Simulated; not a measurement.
The parent structure is PbS in the rock salt structure (space group Fm-3m, No. 225; a = 5.903 Å).

Levels (PAW): PBEsol (420 eV, without spin-orbit coupling); r2SCAN (500 eV, no SOC).

The geometry is relaxed with PBEsol.

- PBEsol electron mass = 0.070 mₑ along k, 0.15 mₑ across (at L)
- PBEsol hole mass = 0.076 mₑ along k, 0.11 mₑ across (at L)
- PBEsol width of the top valence band = 3.58 eV
- PBEsol band gap = 0.19 eV

### Question
How does going to r2SCAN change the electron mass, width of the top valence band, hole mass and band gap?

### Answer
The electron mass becomes 0.16 mₑ along k, 0.17 mₑ across (at L) (PBEsol: 0.070 mₑ along k, 0.15 mₑ across (at L)); the width of the top valence band rises by 0.174 eV to 3.76 eV; the hole mass becomes 0.18 mₑ along k, 0.11 mₑ across (at L) (PBEsol: 0.076 mₑ along k, 0.11 mₑ across (at L)); the band gap increases by 0.36 eV, from 0.19 eV to 0.55 eV.

Single points use the geometry relaxed with PBEsol. Spin-orbit coupling, missing from the scalar runs, can matter with Pb. Masses are band curvatures over ±0.01 Å⁻¹ around the edge. Along k means along the line from Γ to the band edge. Whether these cells are dynamically stable was not tested. The base started in Pnma and relaxed to Fm-3m at this level. The zero or small gap of PbS can change with the level of theory.
